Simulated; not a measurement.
Starting structure for the (100) surface of germanium, 1 pair of surface atoms bonded, Si on one of 2 atoms under the surface, no caps (bottom of the slab: built like the top, H on every dangling bond, free).

```
CELL_PARAMETERS angstrom
      8.14587     0.00000     0.00000
      0.00000     4.07294     0.00000
      0.00000     0.00000    31.00000
ATOMIC_POSITIONS crystal
  Ge 0.34679 0.00000 0.31047
  Ge 0.65321 0.00000 0.31047
  Ge 0.25000 0.50000 0.35692
  Ge 0.75000 0.50000 0.35692
  Ge 0.50000 0.50000 0.40337
  Ge 0.00000 0.50000 0.40337
  Ge 0.50000 0.00000 0.44982
  Ge 0.00000 0.00000 0.44982
  Ge 0.75000 0.00000 0.49627
  Ge 0.25000 0.00000 0.49627
  Ge 0.75000 0.50000 0.54272
  Ge 0.25000 0.50000 0.54272
  Ge 0.00000 0.50000 0.58918
  Ge 0.50000 0.50000 0.58918
  Ge 0.00000 0.00000 0.63563
  Ge 0.50000 0.00000 0.63563
  Si 0.25000 0.00000 0.68208
  Ge 0.75000 0.00000 0.68208
  Ge 0.34679 0.50000 0.73821
  Ge 0.65321 0.50000 0.71885
  H  0.29356 0.00000 0.26179
  H  0.70644 0.00000 0.26179
```

Level of theory: PBE (plane waves to 420 eV, PAW).

Model: 22-atom slab, 14.8 Å thick at the start with caps and adatoms, 4x7x1 mesh, Fermi-Dirac 0.025 eV, dipole correction, 4 atoms held, the rest relaxed; symmetry of the start imposed; no spin, no spin-orbit, no U. Held atoms (counted from 1): 9, 10, 11, 12.

Problem. Which atoms move most when this structure relaxes, how far, and what energy is gained?

Solution. the energy falls by 1.04 eV. In PBE it is, or lies within 0.01 eV a 1x1 cell of, the lowest of the 3 structures of its composition computed so far; larger cells were not tried. Moves over a fifth of the largest (Å, atoms counted from 1):

```json
[
 {"atom": "Ge20", "Δx": "-0.47", "Δy": "0.00", "Δz": "-0.35"},
 {"atom": "Ge19", "Δx": "-0.37", "Δy": "0.00", "Δz": "-0.23"},
 {"atom": "H21", "Δx": "-0.11", "Δy": "0.00", "Δz": "0.22"},
 {"atom": "H22", "Δx": "0.11", "Δy": "0.00", "Δz": "0.22"},
 {"atom": "Ge1", "Δx": "-0.02", "Δy": "0.00", "Δz": "0.17"},
 {"atom": "Ge2", "Δx": "0.01", "Δy": "0.00", "Δz": "0.17"},
 {"atom": "Ge16", "Δx": "-0.11", "Δy": "0.00", "Δz": "-0.10"},
 {"atom": "Ge15", "Δx": "0.07", "Δy": "0.00", "Δz": "0.11"},
 {"atom": "Ge5", "Δx": "0.00", "Δy": "0.00", "Δz": "0.13"}
]
```

Path of the relaxation:

```json
[
 {"step": "1", "E − E_final (eV)": "1.041", "largest force component (eV/Å)": "1.060"},
 {"step": "2", "E − E_final (eV)": "0.269", "largest force component (eV/Å)": "0.569"},
 {"step": "3", "E − E_final (eV)": "0.081", "largest force component (eV/Å)": "0.401"},
 {"step": "4", "E − E_final (eV)": "0.017", "largest force component (eV/Å)": "0.209"},
 {"step": "6", "E − E_final (eV)": "0.003", "largest force component (eV/Å)": "0.050"},
 {"step": "7", "E − E_final (eV)": "0.000", "largest force component (eV/Å)": "0.039"},
 {"step": "8", "E − E_final (eV)": "0.000", "largest force component (eV/Å)": "0.006"}
]
```
